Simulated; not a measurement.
Electronic density of states of amorphous titania (Ti₃₀O₆₀), density 3.29 g/cm³, on a 2×2×2 Γ-centred mesh with a Gaussian width of 0.1 eV; energies count from the Fermi level, whose place inside the gap is arbitrary. Cell and mesh are small, so fine structure isn't converged. The numbers are results of PBE, scalar-relativistic without spin-orbit coupling (plane waves to 420 eV, PAW), not measurements. Sampling: a 2×2×2 Γ-centred mesh; Fermi-Dirac width 0.02 eV; no spin polarisation. At PBE the levels at the filled edge of the gap are localised (band-tail or defect states).

A CHGNet melt-quench gave the starting glass, which DFT then relaxed. O atoms were pushed apart under 1.9 Å during the dynamics, to hinder bonds among them. The hot cell started wider than the set density and was brought back towards it in steps. It is the lowest in DFT energy of 4 quenches. It is a model cell: composition and starting density were chosen by hand, and all elements were melted together. No dispersion term was used. A short ab initio anneal came between quench and relaxation. Its density started from a set value of 3.29 and ended at 3.29 g/cm³. Cooling (nominally 240 K/ps over its main leg) ran many orders faster than in experiment, which tends to leave more defects and strain. Values belong to this one cell and scatter from quench to quench. The volume was held where the preparation left it and the shape relaxed, at a PBE pressure of 1.9 GPa. Stress components on the final sampling reach 1.9 GPa.

| E - EF (eV) | states/(eV atom) |
|---|---|
| -12.00 | 0.00 |
| -11.90 | 0.00 |
| -11.80 | 0.00 |
| -11.70 | 0.00 |
| -11.60 | 0.00 |
| -11.50 | 0.00 |
| -11.40 | 0.00 |
| -11.30 | 0.00 |
| -11.20 | 0.00 |
| -11.10 | 0.00 |
| -11.00 | 0.00 |
| -10.90 | 0.00 |
| -10.80 | 0.00 |
| -10.70 | 0.00 |
| -10.60 | 0.00 |
| -10.50 | 0.00 |
| -10.40 | 0.00 |
| -10.30 | 0.00 |
| -10.20 | 0.00 |
| -10.10 | 0.00 |
| -10.00 | 0.00 |
| -9.90 | 0.00 |
| -9.80 | 0.00 |
| -9.70 | 0.00 |
| -9.60 | 0.00 |
| -9.50 | 0.00 |
| -9.40 | 0.00 |
| -9.30 | 0.00 |
| -9.20 | 0.00 |
| -9.10 | 0.00 |
| -9.00 | 0.00 |
| -8.90 | 0.00 |
| -8.80 | 0.00 |
| -8.70 | 0.00 |
| -8.60 | 0.00 |
| -8.50 | 0.00 |
| -8.40 | 0.00 |
| -8.30 | 0.00 |
| -8.20 | 0.00 |
| -8.10 | 0.00 |
| -8.00 | 0.00 |
| -7.90 | 0.00 |
| -7.80 | 0.00 |
| -7.70 | 0.00 |
| -7.60 | 0.00 |
| -7.50 | 0.00 |
| -7.40 | 0.00 |
| -7.30 | 0.00 |
| -7.20 | 0.00 |
| -7.10 | 0.00 |
| -7.00 | 0.00 |
| -6.90 | 0.00 |
| -6.80 | 0.00 |
| -6.70 | 0.00 |
| -6.60 | 0.00 |
| -6.50 | 0.00 |
| -6.40 | 0.00 |
| -6.30 | 0.00 |
| -6.20 | 0.00 |
| -6.10 | 0.00 |
| -6.00 | 0.07 |
| -5.90 | 0.25 |
| -5.80 | 0.44 |
| -5.70 | 0.60 |
| -5.60 | 0.67 |
| -5.50 | 0.71 |
| -5.40 | 0.68 |
| -5.30 | 0.66 |
| -5.20 | 0.82 |
| -5.10 | 1.07 |
| -5.00 | 1.23 |
| -4.90 | 1.23 |
| -4.80 | 1.19 |
| -4.70 | 1.15 |
| -4.60 | 1.12 |
| -4.50 | 1.16 |
| -4.40 | 1.14 |
| -4.30 | 1.05 |
| -4.20 | 1.00 |
| -4.10 | 0.94 |
| -4.00 | 0.88 |
| -3.90 | 0.86 |
| -3.80 | 0.87 |
| -3.70 | 0.82 |
| -3.60 | 0.77 |
| -3.50 | 0.80 |
| -3.40 | 0.85 |
| -3.30 | 0.90 |
| -3.20 | 0.93 |
| -3.10 | 0.97 |
| -3.00 | 0.93 |
| -2.90 | 0.93 |
| -2.80 | 0.94 |
| -2.70 | 0.94 |
| -2.60 | 0.94 |
| -2.50 | 0.93 |
| -2.40 | 0.95 |
| -2.30 | 0.97 |
| -2.20 | 0.97 |
| -2.10 | 0.97 |
| -2.00 | 0.98 |
| -1.90 | 0.93 |
| -1.80 | 0.82 |
| -1.70 | 0.65 |
| -1.60 | 0.50 |
| -1.50 | 0.41 |
| -1.40 | 0.32 |
| -1.30 | 0.09 |
| -1.20 | 0.01 |
| -1.10 | 0.00 |
| -1.00 | 0.00 |
| -0.90 | 0.00 |
| -0.80 | 0.00 |
| -0.70 | 0.00 |
| -0.60 | 0.00 |
| -0.50 | 0.00 |
| -0.40 | 0.00 |
| -0.30 | 0.00 |
| -0.20 | 0.00 |
| -0.10 | 0.00 |
| 0.00 | 0.00 |
| 0.10 | 0.00 |
| 0.20 | 0.00 |
| 0.30 | 0.00 |
| 0.40 | 0.00 |
| 0.50 | 0.00 |
| 0.60 | 0.00 |
| 0.70 | 0.00 |
| 0.80 | 0.00 |
| 0.90 | 0.00 |
| 1.00 | 0.00 |
| 1.10 | 0.00 |
| 1.20 | 0.00 |
| 1.30 | 0.06 |
| 1.40 | 0.24 |
| 1.50 | 0.45 |
| 1.60 | 0.64 |
| 1.70 | 0.74 |
| 1.80 | 0.83 |
| 1.90 | 0.91 |
| 2.00 | 0.99 |
| 2.10 | 1.02 |
| 2.20 | 0.96 |
| 2.30 | 0.87 |
| 2.40 | 0.84 |
| 2.50 | 0.83 |
| 2.60 | 0.86 |

The level gap on this mesh is 2.76 eV; the broadening fills part of it in the curve.
